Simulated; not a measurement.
This concerns the formation energy of RuB4 (Pnnm) from the elements. Reaction: 4 B (R-3m) + Ru (hcp) → RuB4 (Pnnm). A negative value means that the right-hand side lies lower. The value is per atom of the solid.

RuB4 (Pnnm), 10 atoms in the cell; this is a structure built by hand that this text hasn't matched to a measured one; spin state with PBE: run without spin, k-point mesh 10×8×6 on the run's own vectors.
```
CELL_PARAMETERS angstrom
      0.00000     0.00000     3.12996
      4.75795     0.00000     0.00000
      0.00000     5.53778     0.00000
ATOMIC_POSITIONS crystal
  Ru 0.00000 0.50000 0.00000
  Ru 0.50000 0.00000 0.50000
  B  0.50000 0.15834 0.87706
  B  0.50000 0.84166 0.12294
  B  0.00000 0.65834 0.62294
  B  0.00000 0.34166 0.37706
  B  0.50000 0.75859 0.81939
  B  0.50000 0.24141 0.18061
  B  0.00000 0.25859 0.68061
  B  0.00000 0.74141 0.31939
```

B (R-3m), 12 atoms in the cell, k-point mesh 8×8×8 on the run's own vectors. Conventional cell: a = b = 4.899 Å, c = 12.546 Å, α = β = 90.00°, γ = 120.00°.

Ru (hcp, P6₃/mmc), 2 atoms in the cell; spin state with PBE: run without spin, k-point mesh 30×30×14 on the run's own vectors. Conventional cell: a = b = 2.7219 Å, c = 4.2939 Å, α = β = 90.00°, γ = 120.00°.

All numbers come from an electronic-structure code, plane waves with PAW, the program's default PAW set, cutoff 420 eV, 500 eV for r2SCAN. The structures are at rest with PBE; other levels are single points on them. Neutral cells; Fermi-Dirac smearing of at most 0.10 eV in the solids, energies taken to zero width. The lattices are those relaxed with PBE, so at other levels the solids can be strained, which adds to the spread. A dispersion term (D3(BJ), or D4 for r2SCAN) was computed beside these levels and is taken off wherever the name lacks it. The PAW files were made for PBE and serve at the other functionals too. Space groups of crystals are read within 0.01 Å. Nuclei at rest; no vibrational terms. The structures are the rest points that the relaxations reached, not proven lowest.

Levels: PBE, LDA, PBEsol, RPBE, r2SCAN, r2SCAN+D4.

**Question.** At which levels does the right-hand side lie lower?

**Answer.** too close to call: PBE (0.00), LDA (-0.02), RPBE (0.00), r2SCAN (-0.01); downhill: PBEsol (-0.03), r2SCAN+D4 (-0.03) (values in eV/atom; within 0.02 eV/atom of zero counts as too close to call). The levels shown span 0.03 eV/atom, from PBEsol (-0.03) to PBE (0.00).
